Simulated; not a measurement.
# What pressure −2 GPa does to HgSe

Take HgSe in the zinc blende structure (space group F-43m, No. 216; a = 6.133 Å) as the base.

One thing is altered: a negative pressure, −2 GPa.

The values are results of PBEsol, PAW, 420 eV (no spin-orbit coupling), not measurements. Settings: 9×9×9 k-points, 0.05 eV Fermi–Dirac smearing.

The volume per atom increases by 1.29 Å³, from 28.83 Å³ to 30.12 Å³ and the density drops by 0.34 g/cm³ (8.05 g/cm³ → 7.71 g/cm³). The lattice parameter a goes up by 0.090 Å (6.133 Å → 6.223 Å) and the shortest interatomic distance goes up by 0.039 Å (2.656 Å → 2.695 Å). The enthalpy H = E + PV relative to the base's energy amounts to -0.37 eV/atom and the band gap remains zero.

The mesh was chosen for an insulator and is coarse for the gapless case. Spin-orbit coupling, missing from the scalar runs, can matter with Hg. Load acts through the strain it causes; cell and atoms are relaxed under it. No phonon test of stability was made. The final runs are not spin-polarised. The zero gap fits the material: zinc blende HgSe is a semimetal with inverted bands, where the s-like level at Γ lies below a degenerate p-like level that is only partly filled.
